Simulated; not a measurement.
Start from NaYS2 (space group R-3m, No. 166; a = 3.984 Å, c = 20.045 Å (hexagonal axes); a model cell). Axes: x lies along a and z along c of the hexagonal cell.

(Cell as relaxed with PBE.)

Levels (PAW): PBE (420 eV, no SOC); PBEsol (420 eV, spin-orbit coupling left out).

Each level relaxes its own structure.

```
base                      PBE    PBEsol
-------------------  --------  --------
volume per atom      22.97 Å³  22.09 Å³
lattice parameter a   3.984 Å   3.936 Å
band gap              2.32 eV   2.14 eV
```

The change: uniaxial strain ε_yy = +0.99 %, all other strain components held at zero, atoms relaxed at fixed cell.

| quantity | PBE | PBEsol |
|---|---|---|
| valence-band top at Γ (three highest levels, from the VBM) | 0.00, -0.04, -0.14 eV | (withheld) |
| smallest direct gap | 3.10 eV | (withheld) |
| shift of the gap caused by the change | +0.01 eV | (withheld) |
| energy relative to the base (free energy F) | +0.7 meV/atom | (withheld) |
| band gap | 2.33 eV | (withheld) |

Problem. What does PBEsol give?

Solution. 
- valence-band top at Γ (three highest levels, from the VBM), PBEsol: 0.00, -0.04, -0.16 eV
- smallest direct gap, PBEsol: 2.97 eV
- shift of the gap caused by the change, PBEsol: +0.02 eV
- energy relative to the base (free energy F), PBEsol: +0.7 meV/atom
- band gap, PBEsol: 2.16 eV

PBE's smallest direct gap lies 0.13 eV above PBEsol's; PBE's band gap lies 0.17 eV above PBEsol's; the two agree on the energy relative to the base. Neither level is exact; PBEsol is the comparison here, not a measurement.

Whether these cells are dynamically stable was not tested.
